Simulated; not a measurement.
## (SrTe)8/(NaI)12 rock salt (110) superlattice on NaI

A (110) superlattice of 8 layers of SrTe and 12 of NaI (both in the rock salt type), in-plane lattice that of NaI; the cell holds Sr8Te8Na12I12.

Level of theory: PBE (plane waves to 420 eV, PAW). No spin–orbit coupling; with elements this heavy it can move edges by tenths of an eV. Its k-point mesh 5×4×1, Fermi–Dirac width 0.01 eV.

```
Item                                                                                                                                                                                   Value
-----------------------------------------------------------------------  -------------------------------------------------------------------------------------------------------------------
period                                                                                                                                                                               47.17 Å
in-plane lattice vector                                                                                                                                                              4.617 Å
strain of bulk SrTe held on this lattice, in plane and along the normal                                                                                                -2.83 %, then +1.98 %
PBE gap of the superlattice over the mesh and listed points off it                                                                                                                   1.75 eV
band offsets                                                             not given, since the middle of a layer isn't like its bulk (the averaged potential bends, or planes rumple or pair)
```

```xyz
40
Lattice="4.6174 0.0000 0.0000 0.0000 6.5300 0.0000 0.0000 0.0000 47.1705" Properties=species:S:1:pos:R:3 pbc="T T T"
Sr     0.0000     0.0000     0.0988
Te     0.0000     3.2650    -0.0025
Sr     2.3087     3.2650     2.3925
Te     2.3087     0.0000     2.4483
Sr     0.0000     0.0000     4.8833
Te     0.0000     3.2650     4.8507
Sr     2.3087     3.2650     7.2683
Te     2.3087     0.0000     7.2916
Sr     0.0000     0.0000     9.7218
Te     0.0000     3.2650     9.6985
Sr     2.3087     3.2650    12.1069
Te     2.3087     0.0000    12.1394
Sr     0.0000     0.0000    14.5976
Te     0.0000     3.2650    14.5419
Sr     2.3087     3.2650    16.8913
Te     2.3087     0.0000    16.9926
Na     0.0000     0.0000    19.1778
I      0.0000     3.2650    19.4151
Na     2.3087     3.2650    21.7859
I      2.3087     0.0000    21.6680
Na     0.0000     0.0000    23.9571
I      0.0000     3.2650    24.0232
Na     2.3087     3.2650    26.3368
I      2.3087     0.0000    26.2996
Na     0.0000     0.0000    28.6051
I      0.0000     3.2650    28.6276
Na     2.3087     3.2650    30.9373
I      2.3087     0.0000    30.9203
Na     0.0000     0.0000    33.2233
I      0.0000     3.2650    33.2403
Na     2.3087     3.2650    35.5556
I      2.3087     0.0000    35.5330
Na     0.0000     0.0000    37.8238
I      0.0000     3.2650    37.8610
Na     2.3087     3.2650    40.2035
I      2.3087     0.0000    40.1374
Na     0.0000     0.0000    42.3747
I      0.0000     3.2650    42.4926
Na     2.3087     3.2650    44.9828
I      2.3087     0.0000    44.7455
```
